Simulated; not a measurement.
Step 1 of the relaxation of Ag vacancy + F interstitial in fcc Ag, charge 0: positions (Å) and forces (eV/Å). The numbers are results of PBE, PAW (plane waves to 420 eV), not measurements. 6×6×6 shifted k-points, no spin polarisation. The relaxation began from host sites. No random moves were made, so the site's symmetry is held. Other starts of this defect can end lower.

```
32
Lattice="8.2969 0.0000 0.0000 0.0000 8.2969 0.0000 0.0000 0.0000 8.2969" Properties=species:S:1:pos:R:3:forces:R:3 pbc="T T T"
Ag     0.0000     2.0742     2.0742   -0.0861   -0.0062   -0.0062
Ag     2.0742     0.0000     2.0742    0.3487    0.0000    2.0556
Ag     2.0742     2.0742     0.0000    0.3487    2.0556    0.0000
Ag     0.0000     0.0000     4.1484   -0.0136    0.0000    0.0000
Ag     0.0000     2.0742     6.2226   -0.0861   -0.0062    0.0062
Ag     2.0742     0.0000     6.2226    0.3487    0.0000   -2.0556
Ag     2.0742     2.0742     4.1484   -0.0011   -0.0374    0.0000
Ag     0.0000     4.1484     0.0000   -0.0136    0.0000    0.0000
Ag     0.0000     6.2226     2.0742   -0.0861    0.0062   -0.0062
Ag     2.0742     4.1484     2.0742   -0.0011    0.0000   -0.0374
Ag     2.0742     6.2226     0.0000    0.3487   -2.0556    0.0000
Ag     0.0000     4.1484     4.1484    0.0192    0.0000    0.0000
Ag     0.0000     6.2226     6.2226   -0.0861    0.0062    0.0062
Ag     2.0742     4.1484     6.2226   -0.0011    0.0000    0.0374
Ag     2.0742     6.2226     4.1484   -0.0011    0.0374    0.0000
Ag     4.1484     0.0000     0.0000    0.9287    0.0000    0.0000
Ag     4.1484     2.0742     2.0742    0.0310   -0.0067   -0.0067
Ag     6.2226     0.0000     2.0742    0.0774    0.0000   -0.0860
Ag     6.2226     2.0742     0.0000    0.0774   -0.0860    0.0000
Ag     4.1484     0.0000     4.1484   -0.1078    0.0000    0.0000
Ag     4.1484     2.0742     6.2226    0.0310   -0.0067    0.0067
Ag     6.2226     0.0000     6.2226    0.0774    0.0000    0.0860
Ag     6.2226     2.0742     4.1484    0.0160   -0.0039    0.0000
Ag     4.1484     4.1484     0.0000   -0.1078    0.0000    0.0000
Ag     4.1484     6.2226     2.0742    0.0310    0.0067   -0.0067
Ag     6.2226     4.1484     2.0742    0.0160    0.0000   -0.0039
Ag     6.2226     6.2226     0.0000    0.0774    0.0860    0.0000
Ag     4.1484     4.1484     4.1484    0.0183    0.0000    0.0000
Ag     4.1484     6.2226     6.2226    0.0310    0.0067    0.0067
Ag     6.2226     4.1484     6.2226    0.0160    0.0000    0.0039
Ag     6.2226     6.2226     4.1484    0.0160    0.0039    0.0000
F      1.5557     0.0000     0.0000   -2.2670    0.0000    0.0000
```

The cell's energy here lies 1.21 eV above the relaxed end, reached after 8 steps.
